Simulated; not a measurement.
## A computed series for InHO2: response to strain

The reference is InHO₂ (space group Pnnm, No. 58; a = 4.5213 Å, b = 5.2824 Å, c = 3.2873 Å; a cell from a computed database, its experimental status unchecked). Axes: x, y, z lie along a, b, c of the conventional cell.

Strains are applied to the cell and any free atomic positions relax; under biaxial strain the out-of-plane vector relaxes too.

Levels (PAW): PBEsol (420 eV, no spin-orbit coupling); r2SCAN (500 eV, no spin-orbit coupling); HSE06 (420 eV, no SOC).

Band gaps by level, all at the geometries relaxed with PBEsol:

```json
[
 {"case": "base", "PBEsol": "1.98 eV", "r2SCAN": "2.66 eV", "HSE06": "3.66 eV"},
 {"case": "biaxial strain −3.23 %, plane normal [001], relaxed out of plane", "PBEsol": "2.13 eV", "r2SCAN": "2.81 eV", "HSE06": "3.82 eV"},
 {"case": "biaxial strain −2.91 %, plane normal [001], relaxed out of plane", "PBEsol": "2.13 eV", "r2SCAN": "2.80 eV", "HSE06": "3.81 eV"},
 {"case": "biaxial strain −2.04 %, plane normal [001], relaxed out of plane", "PBEsol": "2.11 eV", "r2SCAN": "2.78 eV", "HSE06": "3.78 eV"},
 {"case": "biaxial strain +1.89 %, plane normal [001], relaxed out of plane", "PBEsol": "1.78 eV", "r2SCAN": "2.45 eV", "HSE06": "3.43 eV"}
]
```

Single points use the geometry relaxed with PBEsol. HSE06 gaps are upper bounds (no full band path). No phonon test of stability was made.
